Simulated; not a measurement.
## How the elastic constant C11 of cubic perovskite BaZrO3 moves with the method

No measured value is used here.

```csv
level (code),value (GPa),cell (Å³/atom)
LDA,351,14.27
PBE,291,15.11
PBEsol,323,14.61
r²SCAN,319,14.87
HSE06,321,14.73
PBE0,322,14.73
```

LDA, PBE, PBEsol, r²SCAN, HSE06, PBE0: the relaxation could not lower the start's symmetry, so the cell can be a saddle point above a distorted one. Each level is taken at its own relaxed cell. Cutoffs differ between the levels. The program's density-functional and Hartree–Fock values are scalar-relativistic unless marked +SOC, with PAW data made under PBE.

The program is a first-principles code.
